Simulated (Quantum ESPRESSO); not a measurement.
Output of a Quantum ESPRESSO run (abridged):

```
     Message from routine setup:
     using ibrav=0 with symmetry is DISCOURAGED, use correct ibrav instead
     G-vector sticks info
     --------------------
     sticks:   dense  smooth     PW     G-vecs:    dense   smooth      PW
     Sum        2929    1461    461                53715    19003    3411

     bravais-lattice index     =            0
     lattice parameter (alat)  =      11.4632  a.u.
     unit-cell volume          =     396.5792 (a.u.)^3
     number of atoms/cell      =            3
     number of atomic types    =            2
     number of electrons       =        44.00
     number of Kohn-Sham states=           26
     kinetic-energy cutoff     =      50.0000  Ry
     charge density cutoff     =     400.0000  Ry
     scf convergence threshold =      1.0E-10
     mixing beta               =       0.7000
     number of iterations used =            8  plain     mixing
     Exchange-correlation= SLA  PZ   NOGX NOGC
                           (   1   1   0   0   0   0   0)

     crystal axes: (cart. coord. in units of alat)
               a(1) = (  -0.266577   0.266577   0.926215 )
               a(2) = (   0.266577  -0.266577   0.926215 )
               a(3) = (   0.266577   0.266577  -0.926215 )

     reciprocal axes: (cart. coord. in units 2 pi/alat)
               b(1) = (  0.000000  1.875632  0.539832 )
               b(2) = (  1.875632  0.000000  0.539832 )
               b(3) = (  1.875632  1.875632  0.000000 )

     ./hf_lda_v1.uspp.F.UPF
     Pseudo is Ultrasoft + core correction, Zval = 12.0
     Using radial grid of  921 points,  8 beta functions with:
     Q(r) pseudized with  6 coefficients,  rinner =    1.200   1.200   1.200
                                                       1.200   1.200   1.200
                                                       1.200

     ./zn_lda_v1.uspp.F.UPF
     Pseudo is Ultrasoft, Zval = 20.0
     Using radial grid of  943 points,  6 beta functions with:
     Q(r) pseudized with  8 coefficients,  rinner =    1.100   1.100   1.100
                                                       1.100   1.100

     atomic species   valence    mass     pseudopotential
     Hf               12.00   178.49000     Hf( 1.00)
     Zn               20.00    65.38000     Zn( 1.00)

     16 Sym. Ops., with inversion, found

   Cartesian axes

     site n.     atom                  positions (alat units)
         1        Hf     tau(   1) = (   0.0000000   0.0000000   1.2200841  )
         2        Hf     tau(   2) = (   0.0000000   0.0000000   0.6323453  )
         3        Zn     tau(   3) = (   0.0000000   0.0000000   0.0000000  )

     number of k points=    40  Gaussian smearing, width (Ry)=  0.0073
                       cart. coord. in units 2pi/alat
        k(    1) = (   0.0000000   0.0000000   0.0000000), wk =   0.0058309
        k(    2) = (   0.2679474   0.2679474   0.0000000), wk =   0.0233236
        k(    3) = (   0.5358949   0.5358949   0.0000000), wk =   0.0233236
   [... 37 lines left out ...]

     Dense  grid:    53715 G-vectors     FFT dimensions: (  75,  75,  75)

     Smooth grid:    19003 G-vectors     FFT dimensions: (  54,  54,  54)

     Initial potential from superposition of free atoms

     starting charge      39.9999, renormalised to      44.0000

     negative rho (up, down):  2.369E-01 0.000E+00

     Self-consistent Calculation

     iteration #  1     ecut=    50.00 Ry     beta= 0.70
     Davidson diagonalization with overlap
     ethr =  1.00E-02,  avg # of iterations =  2.6

     negative rho (up, down):  2.035E-01 0.000E+00

     total energy              =    -675.26277231 Ry
     estimated scf accuracy    <     148.78936362 Ry

     iteration #  2     ecut=    50.00 Ry     beta= 0.70
     Davidson diagonalization with overlap
     ethr =  1.00E-02,  avg # of iterations =  9.8

     negative rho (up, down):  1.656E-01 0.000E+00

     total energy              =    -736.63559424 Ry
     estimated scf accuracy    <     404.27104248 Ry

     iteration #  3     ecut=    50.00 Ry     beta= 0.70
     Davidson diagonalization with overlap
     ethr =  1.00E-02,  avg # of iterations =  6.1

     negative rho (up, down):  2.060E-01 0.000E+00

     total energy              =    -780.38753730 Ry
     estimated scf accuracy    <      34.53333257 Ry

   [... 12 blocks of this kind left out ...]

     iteration # 16     ecut=    50.00 Ry     beta= 0.70
     Davidson diagonalization with overlap
     ethr =  3.10E-11,  avg # of iterations =  2.5

     negative rho (up, down):  2.265E-01 0.000E+00

     total energy              =    -778.43588418 Ry
     estimated scf accuracy    <          2.8E-09 Ry

     iteration # 17     ecut=    50.00 Ry     beta= 0.70
     Davidson diagonalization with overlap
     ethr =  6.43E-12,  avg # of iterations =  2.8

     negative rho (up, down):  2.265E-01 0.000E+00

     End of self-consistent calculation

          k = 0.0000 0.0000 0.0000 (  2363 PWs)   bands (ev):

  -111.0899 -65.6956 -65.6956 -65.6915 -47.6430 -47.5814 -16.5558 -16.2125
   -16.2125 -16.0565 -15.9988 -15.9988   5.9604   6.8808   6.9811   7.1533
     7.1533   7.2332  10.3603  12.2198  12.5677  14.6566  16.3308  16.3308
    16.7745  17.0348

          k = 0.2679 0.2679 0.0000 (  2344 PWs)   bands (ev):

  -111.0899 -65.6958 -65.6958 -65.6914 -47.6315 -47.5811 -16.5336 -16.2923
   -16.2842 -16.0858 -16.0478 -16.0128   6.6974   6.9605   7.0485   7.1012
     7.1161   7.1993  11.1424  12.1772  13.0120  14.3736  15.3670  15.4634
    15.9694  16.7610

   [... 38 blocks of this kind left out ...]

     the Fermi energy is    14.2721 ev

!    total energy              =    -778.43588418 Ry
     estimated scf accuracy    <          4.7E-11 Ry
     smearing contrib. (-TS)   =      -0.00076914 Ry
     internal energy E=F+TS    =    -778.43511505 Ry

     The total energy is F=E-TS. E is the sum of the following terms:
     one-electron contribution =    -461.31785020 Ry
     hartree contribution      =     247.09153742 Ry
     xc contribution           =    -192.00875388 Ry
     ewald contribution        =    -372.20004839 Ry

     convergence has been achieved in  17 iterations

     negative rho (up, down):  2.265E-01 0.000E+00

     Forces acting on atoms (cartesian axes, Ry/au):

     atom    1 type  1   force =     0.00000000   -0.00000000   -0.00042089
     atom    2 type  1   force =    -0.00000000   -0.00000000    0.00042089
     atom    3 type  2   force =    -0.00000000   -0.00000000    0.00000000

     Total force =     0.000595     Total SCF correction =     0.000006

     negative rho (up, down):  2.265E-01 0.000E+00
          total   stress  (Ry/bohr**3)                   (kbar)     P=      -70.14
  -0.00048590   0.00000000   0.00000000          -71.48        0.00        0.00
   0.00000000  -0.00048590   0.00000000            0.00      -71.48        0.00
   0.00000000   0.00000000  -0.00045871            0.00        0.00      -67.48

   JOB DONE.
```

Task: Write an input that gives this output.

Result: Other spellings and defaults could give the same log, and not every line can be read from it. The input that was run (DFT, LDA (PZ), plane waves, GBRV 1.5 ultrasoft (LDA) pseudopotentials):

```fortran
&control
    calculation = 'scf'
    prefix = 'scf'
    outdir = './tmp/'
    pseudo_dir = './'
    tprnfor = .true.
    tstress = .true.
/
&system
    ibrav = 0
    nat = 3
    ntyp = 2
    ecutwfc = 50
    ecutrho = 400
    occupations = 'smearing'
    smearing = 'gaussian'
    degauss = 0.0073499
/
&electrons
    conv_thr = 1e-10
/
ATOMIC_SPECIES
Hf   178.4900  hf_lda_v1.uspp.F.UPF
Zn    65.3800  zn_lda_v1.uspp.F.UPF
CELL_PARAMETERS angstrom
  -1.6170670000     1.6170670000     5.6184600000
   1.6170670000    -1.6170670000     5.6184600000
   1.6170670000     1.6170670000    -5.6184600000
ATOMIC_POSITIONS crystal
Hf    0.6586400000    0.6586400000    0.0000000000
Hf    0.3413600000    0.3413600000    0.0000000000
Zn    0.0000000000    0.0000000000    0.0000000000
K_POINTS automatic
7 7 7  0 0 0
```

The starting cell comes from a database of computed structures (which also holds hypothetical and non-ambient phases and stackings), without a prior relaxation at this level. Its lattice was rescaled by up to half a per cent. With a pressure of about -7 GPa the cell is away from its equilibrium volume at this level.
